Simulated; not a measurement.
**Fe2B: response to strain**

Start from Fe2B (space group I4/mcm, No. 140; a = 4.9833 Å, c = 4.1556 Å; ferromagnetic). Axes: x, y, z lie along a, b, c of the conventional cell.

Strains are applied to the cell and any free atomic positions relax; under biaxial strain the out-of-plane vector relaxes too; under stress the whole cell relaxes.

Method: PBEsol (PAW, scalar-relativistic without spin-orbit coupling).

Notes on the quantities. energy relative to the base: free energy F; pressure: mean of the normal stresses, compression positive.

```tsv
variant	shortest interatomic distance	energy relative to the base	pressure
base	2.078 Å	0 meV/atom	0.0 GPa
biaxial strain −4.30 %, plane normal [001], relaxed out of plane	2.078 Å	+62 meV/atom	17.9 GPa
biaxial strain −0.91 %, plane normal [001], relaxed out of plane	2.090 Å	+2.6 meV/atom	___
isotropic strain −0.25 %	2.073 Å	+0.4 meV/atom	1.9 GPa
uniaxial stress, 8 GPa compression along z	___	+4.4 meV/atom	–
```

### Question
Complete the table.

### Answer

- biaxial strain −0.91 %, plane normal [001], relaxed out of plane, pressure: 3.7 GPa
- uniaxial stress, 8 GPa compression along z, shortest interatomic distance: 2.035 Å

Other magnetic orders, which the real material may have, were not ruled out. Without a gap, meshes like the base's 15×15×15 leave anisotropic stresses uncertain by several tenths of a GPa, and small strain energies with them. Stability under load was not tested beyond the relaxation.
